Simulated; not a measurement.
Worked example: self-consistent single point of CrFe3 (Pm-3n, 8 atoms in the cell) in the unnamed code

Method: PBE (plane waves, PAW; the unnamed code).

This input was run:

Unnamed-code input:
```yaml
# CrFe3
crystal:
  lattice:
    - [4.29110700, 0.00000000, 0.00000000]
    - [0.00000000, 4.29110700, 0.00000000]
    - [0.00000000, 0.00000000, 4.29110700]
  atoms:
    - { symbol: Fe, position: [0.25000000, 0.00000000, 0.50000000], spin: 4.0 }
    - { symbol: Fe, position: [0.75000000, 0.00000000, 0.50000000], spin: 4.0 }
    - { symbol: Fe, position: [0.00000000, 0.50000000, 0.25000000], spin: 4.0 }
    - { symbol: Fe, position: [0.00000000, 0.50000000, 0.75000000], spin: 4.0 }
    - { symbol: Fe, position: [0.50000000, 0.25000000, 0.00000000], spin: 4.0 }
    - { symbol: Fe, position: [0.50000000, 0.75000000, 0.00000000], spin: 4.0 }
    - { symbol: Cr, position: [0.00000000, 0.00000000, 0.00000000], spin: 3.0 }
    - { symbol: Cr, position: [0.50000000, 0.50000000, 0.50000000], spin: 3.0 }
kpoints:
  mp_grid: { grid: [7, 7, 7] }
hamiltonian:
  xc: pbe
  pseudopotentials: { kind: paw }
magnetization:
  spin_polarized: true
scf:
  occupations: { method: cold, width: 0.2 }
output:
  forces: true
  eigenvalues: true
  stress: true
```

Output (repeated stretches shortened):

```
WARN basis.ecutwfc = 420 eV, the default
WARN dft: RAYON_NUM_THREADS=1 ignored (pool sized by the plan → 1); use --threads N
Pseudopotentials: kind: paw
Pseudopotential: Fe, paw, valence charge 16
Pseudopotential: Cr, paw, valence charge 14
Crystal: 8 atoms, lattice volume = 79.015 Å³
Basis set: ecut = 420 eV, 1551 PW (Γ), exchange–correlation on 60×60×60 points (8 copies of the dense FFT grid, shifted against one another)
Bands: 93, of which v1, the nominal top of the filled ones, is band 62 counted from 1 (61 counted from 0)
Symmetry: 48 space group operations
Space group: Pm-3n (ITA 223), of the structure as read, at distance tolerance 4.3e-5 Å
Magnetic group: BNS 223.104 (UNI 1606), of the structure as read, at distance tolerance 4.3e-5 Å
k-points: 20 of 343
Initial density: superposition of atomic densities (chi_scale 0.1, normalization cell)
Starting moments: Σ|m| = 30 μB on 8 of 8 sites
Initial wavefunctions: pseudopotential atomic-orbital guess
Eigensolver: davidson
Functional: x = pbe(κ = 0.804, μ = 0.2195149727645171), c = pbe(β = 0.06672455060314922)
SCF iter   1: F=—  HF=-33646.471640 eV  |F-HF|=—  |Δ(HF+E_count)|=         —  Δρ=3.36e-1 (↑3.36e-1 ↓1.76e-1)  dr2=2.76e1  dr2_m=4.43e1  M=10.575 μB ∫|m|=11.265 μB  β_m=0.30  ethr=3.10e-3  ⟨swp⟩=5.0  Hψ=11808  notcnv=0  defer=53
Mixer restart at iter 1: flushing history
all-band conjugate gradients solve this SCF's bands
preconditioner: auto → Kerker (q_TF=auto, 2.941 Å⁻¹)
spin=Collinear: Kerker preconditioning applied to the charge; magnetization (m = ρ↑ − ρ↓) channel mixes plain (no charge-response kernel on spin).
SCF iter   2: F=—  HF=-33635.844308 eV  |F-HF|=—  |Δ(HF+E_count)|=    1.06e1  Δρ=2.06e-1 (↑2.06e-1 ↓1.37e-1)  dr2=9.47e0  dr2_m=2.03e1  M=10.793 μB ∫|m|=12.049 μB  β_m=0.56  ethr=3.10e-3  ⟨swp⟩=3.0  Hψ=6954  notcnv=0  defer=532
   [... lines left out ...]
SCF iter  16: F=—  HF=-33636.444357 eV  |F-HF|=—  |Δ(HF+E_count)|=   1.78e-6  S|Δr|=    0.00e0  Δρ=5.41e-5 (↑5.41e-5 ↓2.80e-5)  dr2=9.50e-7  dr2_m=1.05e-6  M=9.553 μB ∫|m|=12.210 μB  β_m=0.89  ethr=1.96e-9  ⟨swp⟩=2.0  Hψ=4764  notcnv=0  defer=540
SCF iter  17: F=—  HF=-33636.444357 eV  |F-HF|=—  |Δ(HF+E_count)|=   6.20e-7  S|Δr|=    0.00e0  Δρ=2.80e-5 (↑2.23e-5 ↓2.80e-5)  dr2=6.23e-7  dr2_m=2.39e-7  M=9.552 μB ∫|m|=12.213 μB  β_m=0.89  ethr=7.66e-10  ⟨swp⟩=2.0  Hψ=5425  notcnv=0  defer=540
SCF iter  18: F=—  HF=-33636.444357 eV  |F-HF|=—  |Δ(HF+E_count)|=   1.93e-8  S|Δr|=    0.00e0  Δρ=1.43e-5 (↑1.41e-5 ↓1.43e-5)  dr2=6.14e-7  dr2_m=1.03e-8  M=9.552 μB ∫|m|=12.215 μB  β_m=0.92  ethr=5.03e-10  ⟨swp⟩=2.0  Hψ=4981  notcnv=0  defer=540
SCF iter  19: F=-33636.444357 eV  HF=-33636.444357 eV  |F-HF|=4.15e-9  |Δ(HF+E_count)|=   2.62e-8  S|Δr|=    0.00e0  Δρ=1.53e-6 (↑1.53e-6 ↓1.37e-6)  dr2=4.06e-9  dr2_m=3.00e-10  M=9.552 μB ∫|m|=12.215 μB  ethr=8.06e-11  ⟨swp⟩=9.2  Hψ=17226  notcnv=0
SCF 1 converged in 19 iterations: F = -33636.444357 eV  dr2 = 4.06e-9
WARN: the starting moments were not kept: 2 of 8 ended reversed and 6 kept their direction, counting a site from 0.1 μB …
Stability not checked (fill_not_monotonic)
SCF converged after 19 iterations
Magnetization: 9.5519 μB (66.7759 up, 57.2241 down)
Absolute magnetization: 12.2147 μB (∫|ρ↑−ρ↓|, with the PAW one-centre terms)
Spin contamination: 0.6418 ħ² per cell (⟨S²⟩ above its minimum at these occupations)
Per-site moments (μB) at R_I (Å): [(1.7482809401239445, 0.8850408187500002), (1.7482809401239447, 0.8850408187500002), (1.7482809401239447, 0.8850408187500002), (1.7482809401239447, 0.8850408187500002), (1.7482809401239447, 0.8850408187500002), [...]
Free energy (F): -33636.444357 eV
Harris-Foulkes:  -33636.444357 eV  (|F-HF|=4.15e-9)
Internal energy: -33636.427105 eV  (E = F + TS)
E sigma→0 (E₀):  -33636.438606 eV
Entropy (-TS):   -0.017252 eV (-2.157 meV/atom)
Fermi energy:    22.412859 eV
--- Per-component energies (eV) ---
  E_band       = -1158.869163
  E_kinetic    = 2838.159787
  E_local      = -13557.916670  (includes V_loc(G=0)·N_el)
  E_nonlocal   = 1455.259265
  E_hartree    = 5831.886336
  E_xc         = -1003.261244
  E_vxc        = -1289.767335  (∫ρ·V_xc dr)
  E_paw        = -10584.766420  (= ΣΔE_a)
  E_vpaw       = -2268.388690  (= ΣTr[D̂ρ^β])
   [... lines left out ...]
  max |Σ_I F_I| component: 2.08e-17 eV/Å
--- Stress (GPa, compression-positive) ---
       43.305688      -0.000000       0.000000
        0.000000      43.305688       0.000000
        0.000000       0.000000      43.305688
  P = ⅓ Tr σ = 43.3057 GPa (433.057 kbar)
  The stress holds the Pulay correction. Without it, at fixed plane waves, as pw.x and ABINIT print it: P = 43.1535 GPa
--- Band table (eV; the first three rows and the last of 40) ---
  k-point 0 ↑: bands = ["-65.8597", "-65.8137", "-65.8137", "-65.6664", "-65.6664", "-65.6664", "-49.0321", "-49.0320", "-32.3738", "-32.3738", "-32.2922", "-31.9683", "-31.9683", "-31.9683", "-31.7790", "-31.7790", "-31.7790", "-31.7772", [...]
  k-point 1 ↑: bands = ["-65.8557", "-65.8154", "-65.8082", "-65.6743", "-65.6663", "-65.6663", "-49.0322", "-49.0321", "-32.3725", "-32.3509", "-32.2717", "-31.9665", "-31.9665", "-31.9565", "-31.7975", "-31.7975", "-31.7864", "-31.7746", [...]
  k-point 2 ↑: bands = ["-65.8465", "-65.8201", "-65.7908", "-65.6966", "-65.6663", "-65.6663", "-49.0324", "-49.0324", "-32.3682", "-32.3414", "-32.1576", "-31.9626", "-31.9626", "-31.9251", "-31.8102", "-31.8102", "-31.8081", "-31.7670", [...]
  k-point 19 ↓: bands = ["-63.6594", "-63.6531", "-63.6531", "-63.6180", "-63.6180", "-63.6141", "-49.5726", "-49.5726", "-30.0596", "-30.0596", "-30.0488", "-29.8315", "-29.8313", "-29.8313", "-29.8044", "-29.8019", "-29.7000", "-29.7000", [...]
```

The run converged in 19 iterations.

The starting cell was generated: these elements placed on a structure prototype, without a prior relaxation; it need not be a known phase or ordering of this composition. The magnetic order is the one reached from the typed start; others were not searched systematically. Both Cr moments, started parallel to those of Fe, ended reversed (about -0.52 μB each, against 1.75 μB on each Fe), so the state reached is ferrimagnetic. With a pressure of about 43 GPa the cell is away from its equilibrium volume at this level. The unnamed code's pressure includes its estimate of the finite-basis (Pulay) stress.

Cost on one core of a shared machine: roughly 30 s.
